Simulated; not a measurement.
Response to strain in ZrSiO4

Take ZrSiO₄ (space group I4_1/amd, No. 141; a = 6.616 Å, c = 5.977 Å) as the base. Axes: x, y, z lie along a, b, c of the conventional cell.

Strains are applied to the cell and any free atomic positions relax; under biaxial strain the out-of-plane vector relaxes too; under stress the whole cell relaxes.

Calculations: PBEsol, PAW, 420 eV (no SOC).

Notes on the quantities. energy relative to the base: free energy F; band gap: an upper bound: an edge found on the path is not a true extremum; the base alone.

| case | energy relative to the base | band gap | shortest interatomic distance | space group |
|---|---|---|---|---|
| base | 0 meV/atom | 4.71 eV | 1.630 Å | I4_1/amd (No. 141) |
| biaxial strain −3.21 %, plane normal [001], relaxed out of plane | +29 meV/atom | 4.95 eV | 1.619 Å | I4_1/amd (No. 141) |
| isotropic strain −2.18 % | +35 meV/atom | 5.07 eV | 1.603 Å | I4_1/amd (No. 141) |
| uniaxial stress, 1 GPa compression along x | +0.1 meV/atom | 4.72 eV | 1.630 Å | Imma (No. 74) |

Beyond what the load breaks, stability against distortions was not tested.
